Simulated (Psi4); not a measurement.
Psi4 1.11, unrestricted TPSS/def2-svp: Re(CO)5, charge 0, multiplicity 2, 11 atoms. The geometry is a generated start, not checked to be a minimum at this level.

```json
{
  "task": "energy",
  "method": "tpss",
  "basis": "def2-svp",
  "memory": "3 GB",
  "maxiter": "100",
  "keys_of_the_molecule_block": "symmetry c1",
  "scf_type": "df (default)",
  "guess": "auto, which took SAD (default)",
  "scf_initial_accelerator": "adiis (default)",
  "e_convergence": "1e-06 (default)",
  "d_convergence": "1e-06 (default)",
  "dft_radial_points": "75 (default)",
  "dft_spherical_points": "302 (default)",
  "effective_core_potentials": "those of the basis set, past Kr",
  "basis_functions": "172",
  "grid_points": "236237"
}
```

```xyz
11

Re    -0.0106    -0.1024    -0.0103
O      2.0665    -1.2300     2.0249
C      1.3205    -0.7734     1.2928
O     -2.2238    -0.2123    -2.2034
C     -1.4200    -0.1262    -1.4001
O      0.3562     3.0017     0.3744
C      0.2240     1.8758     0.2329
O      2.0304    -0.7507    -2.2765
C      1.3036    -0.4608    -1.4474
O     -2.2288    -0.7565     2.0798
C     -1.4180    -0.4654     1.3330
```

Charge 0 and multiplicity 2 are set for this test and not shown to be the ground state.

One run each on 2 threads. Values of diis_max_vecs tried: 3, 6, 10 (default), 20.

### Question
Which value of diis_max_vecs needs the fewest SCF iterations, and what happens away from it?

### Answer
Fewest SCF iterations, within one of each other: 10 (default) with 13, 20 with 13. The count rises to 41 at 3. All converge to one solution.

```csv
diis_max_vecs,SCF iterations,end
3,41,same solution
6,15,same solution
10 (default),13,same solution
20,13,same solution
```
